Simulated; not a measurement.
**PBE against r2SCAN: ZnS, uniaxial stress, 1 GPa compression along z**

Base system: ZnS in the zinc blende structure (space group F-43m, No. 216; a = 5.443 Å). Axes: x, y, z lie along the cube axes.

(Cell as relaxed with PBE.)

Levels (PAW): PBE (420 eV, scalar-relativistic without spin-orbit coupling); r2SCAN (500 eV, scalar-relativistic without spin-orbit coupling).

Each level relaxes its own structure.

```csv
base,PBE,r2SCAN
volume per atom,20.16 Å³,19.56 Å³
lattice parameter a,5.443 Å,5.389 Å
band gap,2.02 eV,2.70 eV
```

Now apply this change: uniaxial stress, 1 GPa compression along z, with the cell and atoms free to relax against it.

```csv
quantity,PBE,r2SCAN
"strain response (xx, yy, zz)","(+0.69, +0.69, −1.85) %",…
gap character,direct at Γ,…
band gap,1.98 eV,…
electron mass,0.17 mₑ (at Γ),…
```

Problem. What does r2SCAN give?

Solution. 
- strain response (xx, yy, zz), r2SCAN: (+0.66, +0.66, −1.74) %
- gap character, r2SCAN: direct at Γ
- band gap, r2SCAN: 2.67 eV
- electron mass, r2SCAN: 0.19 mₑ (at Γ)

PBE's band gap lies 0.69 eV below r2SCAN's; the two agree on the gap character. Neither level is exact; r2SCAN is the comparison here, not a measurement.

Effective masses come from finite differences of ±0.01 Å⁻¹. Stability under load was not tested beyond the relaxation. Labels are those of the standard path for the cell's own space group.
